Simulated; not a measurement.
Crystal: AlN (Fm-3m, rock salt, not sure to be the ambient phase, 2 atoms a cell, 8.4 Å³ an atom, -6 GPa at this level); both levels run on this one cell.

Complex bands along the normal of (111) by the program (plane waves, PAW, no spin-orbit coupling). r2SCAN gives a gap of 5.29 eV and a slowest mid-gap decay of 0.316 1/Å.

Q: What does PBE give on the same cell, and what does that do to the current through 2 nm?

A: Gap 4.45 eV, κ = 0.294 1/Å. The mid-gap transmission through 2 nm changes by exp(2 × 20 × (0.316 − 0.294)) = a factor of 2.4 against r2SCAN.

The program is a first-principles code.
